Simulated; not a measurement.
Spinel CdAl2O4, treated with PBEsol-D3(BJ) (PAW).

Numerical settings: plane-wave cutoff 520 eV, 8×8×8 k mesh, Fermi–Dirac smearing 0.01 eV, scalar-relativistic PAW data made under PBE.

The direct gap at Γ against volume; x = 100 ln(V/10.338 Å³). One gap is withheld.

| V (Å³/atom) | x | gap (eV) |
|---|---|---|
| 9.925 | -4.08 | 3.046 |
| 10.131 | -2.02 | 2.941 |
| 10.338 | 0.00 | 2.838 |
| 10.545 | 1.98 | 2.735 |
| 10.752 | 3.93 | ? |

Problem. Fit a straight line to the rows shown, give the volume deformation potential and predict the withheld gap.

Solution. Means of the 4 rows: x̄ = -1.030, ȳ = 2.8900 eV. Σ(x − x̄)(y − ȳ) = -1.0464 and Σ(x − x̄)² = 20.404, so the slope is -0.0513 eV per unit of x, and dE_g/d ln V = -5.1 eV. At x = 3.93: 2.8900 + (-0.0513) × (3.93 − (-1.030)) = 2.636 eV. The run gives 2.635 eV, 0.001 eV below the line.

Spin–orbit coupling is not included.
